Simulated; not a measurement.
# LaPtSi under a change: Si → C

The parent structure is LaPtSi (space group I4_1md, No. 109; a = 4.232 Å, c = 14.467 Å; a cell from a computed database, its experimental status unchecked).

One thing is altered: every Si is replaced by C, then cell and atoms are relaxed.

The values are results of PBEsol (plane waves to 420 eV, PAW, no SOC), not measurements. k-mesh 17×17×17 (Γ-centred); smearing 0.05 eV (Fermi–Dirac), for the changed cell.

```yaml
volume_per_atom: 17.04 Å³ (base 21.59 Å³)
density: 11.24 g/cm³ (base 9.28 g/cm³)
c/a ratio: 3.363 (base 3.418)
space_group: I4_1md (No. 109) (base I4_1md (No. 109))
band_gap: zero (base zero)
```

Cost of the whole job for the changed cell (relaxation, final SCF and bands): about 23 core-minutes (a rough figure).

No phonon test of stability was made. As relaxed here, LaPtC is a hypothetical phase, not in the database extracts checked. The final runs are not spin-polarised.

The program is a quantum-chemistry and plane-wave code.
